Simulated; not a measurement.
The program is run on Sb (R-3m, 2 atoms in the cell), and the run fails. The aim is a self-consistent single point with DFT, PBE, plane waves, PAW files.

Cell that was meant: a = 4.6055 Å, b = 4.6055 Å, c = 4.6055 Å, α = 56.75°, β = 56.75°, γ = 56.75°.

Part of the input:

```yaml
  occupations:
    method: cold
    width: 0.05
  max_iter: 4
output:
  forces: true
  eigenvalues: true
```

Output (repeated stretches shortened):

```
SCF iter   1: F=—  HF=-12969.141936 eV  |F-HF|=—  |Δ(HF+E_count)|=         —  Δρ=1.46e-2  dr2=1.04e-1  ethr=3.10e-3  ⟨swp⟩=6.3  Hψ=8711  notcnv=0
all-band conjugate gradients solve this SCF's bands
preconditioner: auto → none
SCF iter   2: F=—  HF=-12969.144732 eV  |F-HF|=—  |Δ(HF+E_count)|=   2.50e-3  S|Δr|=   6.94e-4  Δρ=7.33e-3  dr2=2.47e-2  ethr=3.46e-4  ⟨swp⟩=4.0  Hψ=11717  notcnv=0
   [... lines left out ...]
Error: did not converge after 4 iterations: dr2 = 3.69e-5 (threshold 1.00e-7), under the density mixer `msr1`, which `scf.mixing.algorithm: auto` chose by the deck's other keys (type `scf.mixing.algorithm: msr1` to keep it); raise `scf.max_iter`, which need not help a stalled SCF, or adjust the mixing (`scf.mixing`) or, under a smearing, its width (`scf.occupations.width`, in either direction: another width is another result); this SCF holds its density and magnetisation to the symmetry operations that it keeps, and cannot end on a state that breaks one of them: if the state sought breaks one, re-run with `crystal.symmetry.detect: false`, without `crystal.symmetry.time_reversal: [...]
```

**Question.** What caused this, and what should be changed?

**Answer.** The fault is an iteration limit that is too low. The loop is cut before its threshold is met, so whatever is printed at the end is not self-consistent. To fix it, raise the limit, or leave it to the default. The run ended unconverged after 4 iterations.

The sound input it was made from differs as follows (other fixes are possible):
```diff
-  max_iter: 4
```

With that input, the run converged in 8 iterations: free energy E − TS (on the zero of these files) -12969.1542 eV; top of the valence band (on the code's own zero) 9.32 eV; gap on the 9×9×9 k-point mesh 0.17 eV (an artefact of the mesh: Sb is a semimetal, whose bands overlap in energy at k-points that this mesh misses); pressure 0.19 GPa; largest force (vector length) 0.086 eV/Å (DFT, PBE, plane waves, PAW files).

On the sound input: the starting cell comes from a database of computed structures (which also holds hypothetical and non-ambient phases and stackings), without a prior relaxation at this level. Its lattice was rescaled by a random factor within 2.5 % of one. Spin-orbit coupling is off. The program's pressure includes its estimate of the finite-basis (Pulay) stress.

Keys are those of the program.
